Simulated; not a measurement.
# KTaO3: response to strain

Consider KTaO₃ in the cubic perovskite structure (space group Pm-3m, No. 221; a = 3.985 Å). Axes: x, y, z lie along the cube axes.

Under biaxial strain the out-of-plane vector relaxes. The strained cells are held in the non-polar tetragonal structure (P4/mmm), where symmetry fixes all atoms at their ideal sites, so the polar distortions that tensile strain favours are left out.

All numbers come from PBEsol, scalar-relativistic without spin-orbit coupling.

Notes on the quantities. in-plane stress: mean in-plane stress (compression positive); energy relative to the base: free energy F.

```csv
variant,in-plane stress,smallest direct gap,energy relative to the base,volume per atom
base,–,2.75 eV,0 meV/atom,12.66 Å³
"biaxial strain +0.60 %, plane normal [001], relaxed out of plane",-2.9 GPa,2.72 eV,+1.4 meV/atom,12.79 Å³
"biaxial strain +1.20 %, plane normal [001], relaxed out of plane",-5.6 GPa,2.69 eV,+5.5 meV/atom,12.91 Å³
"biaxial strain +1.80 %, plane normal [001], relaxed out of plane",___,___,___,___
"biaxial strain +2.40 %, plane normal [001], relaxed out of plane",-10.5 GPa,2.62 eV,+21 meV/atom,13.17 Å³
"biaxial strain +3.00 %, plane normal [001], relaxed out of plane",-12.7 GPa,2.59 eV,+32 meV/atom,13.30 Å³
```

Question: Fill in the withheld entries from the trend.

Answer: 
- biaxial strain +1.80 %, plane normal [001], relaxed out of plane, in-plane stress: -8.2 GPa
- biaxial strain +1.80 %, plane normal [001], relaxed out of plane, smallest direct gap: 2.65 eV
- biaxial strain +1.80 %, plane normal [001], relaxed out of plane, energy relative to the base: +12 meV/atom
- biaxial strain +1.80 %, plane normal [001], relaxed out of plane, volume per atom: 13.04 Å³

With Ta present, leaving out spin-orbit coupling can change the band edges. Stability against distortions was not tested.
